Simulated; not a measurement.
**SiH3 on the 1x1 (10-10) surface of wurtzite GaN (cut with top plane Ga + N), one in a 2x1 cell, started at the site 'bridge Ga-Ga-Ga-N-N-N (span 3.3 Å)'**

Host crystal: wurtzite GaN, with a band gap (PBE, scalar-relativistic without spin-orbit coupling).

Calculation: r2SCAN, at the PBE geometry and the start's symmetry (plane waves to 500 eV, PAW).

Slab: 36 atoms, 9.3 Å thick at the start under the adsorbate (thin: gaps and levels are the slab's own); k 3x4x1, smearing 0.01 eV, dipole-corrected; single point; no symmetry held, on the structure that PBE left; spin-polarised, ending with about 0.5 μB a cell, a value that depends on the mesh; orders that need a larger cell were not tried, no spin-orbit, no U, no dispersion correction. The slab shows no gap over 0.04 eV on its mesh. The program's check for a lower electronic state was not made. At the end it is bonded to N. In PBE it is, or lies within 0.03 eV of, the lowest of the starts that converged; the order may differ at this level.

* **adsorption energy against SiH4(g) − ½ H2(g) at the same level**: -0.66 eV
* **work function of the top face**: 3.73 eV
* **change of the step from the bottom to the top vacuum level, against the clean slab**: -0.15 eV
* **height of the binding atom over the mean of the host atoms within 0.3 Å of the top one**: 1.781 Å
* **nearest host atoms of the binding atom**: N at 1.78 Å, Ga at 2.85 Å, Ga at 3.18 Å
* **note**: in the relaxation the adsorbate left its starting site by 2.0 Å
* **cost**: roughly 8 core-minutes

A negative adsorption energy means that the adsorbate is more stable on the surface than in its reference.
